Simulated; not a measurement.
A structure of Ag-slab on WC-type WC(0001), W-ended-slab (a run towards one local minimum of the spacing) (layers strained to one cell) off equilibrium:

```yaml
crystal:
  lattice:
    - [2.86725, 0.00000, 0.00000]
    - [-1.43363, 2.48311, 0.00000]
    - [0.00000, 0.00000, 35.81900]
  atoms:
    - { symbol: W, position: [0.33333, 0.66667, 0.25126] }
    - { symbol: C, position: [0.66667, 0.33333, 0.29091] }
    - { symbol: W, position: [0.33333, 0.66667, 0.33055] }
    - { symbol: C, position: [0.66667, 0.33333, 0.37019] }
    - { symbol: W, position: [0.33333, 0.66667, 0.40984] }
    - { symbol: C, position: [0.66667, 0.33333, 0.44948] }
    - { symbol: W, position: [0.33333, 0.66667, 0.48913] }
    - { symbol: Ag, position: [0.66667, 0.33333, 0.55194] }
    - { symbol: Ag, position: [0.33333, 0.66667, 0.61754] }
    - { symbol: Ag, position: [0.00000, 0.00000, 0.68315] }
    - { symbol: Ag, position: [0.66667, 0.33333, 0.74875] }
```

Calculation: PBE+D3(BJ) (plane waves to 420 eV, PAW). Spin–orbit coupling is left out. Its k-point mesh 18×18×1, Fermi–Dirac width 0.05 eV. A dipole correction is on.

What forces act on the atoms (eV/Å, in the order given)?


| atom | Fx | Fy | Fz |
|---|---|---|---|
| W1 | 0.000 | 0.000 | 0.833 |
| C2 | 0.000 | 0.000 | -0.737 |
| W3 | 0.000 | 0.000 | -0.276 |
| C4 | 0.000 | 0.000 | 0.039 |
| W5 | 0.000 | 0.000 | 0.201 |
| C6 | 0.000 | 0.000 | 0.662 |
| W7 | 0.000 | 0.000 | -1.412 |
| Ag8 | 0.000 | 0.000 | 0.618 |
| Ag9 | 0.000 | 0.000 | 0.051 |
| Ag10 | 0.000 | 0.000 | -0.099 |
| Ag11 | 0.000 | 0.000 | 0.121 |
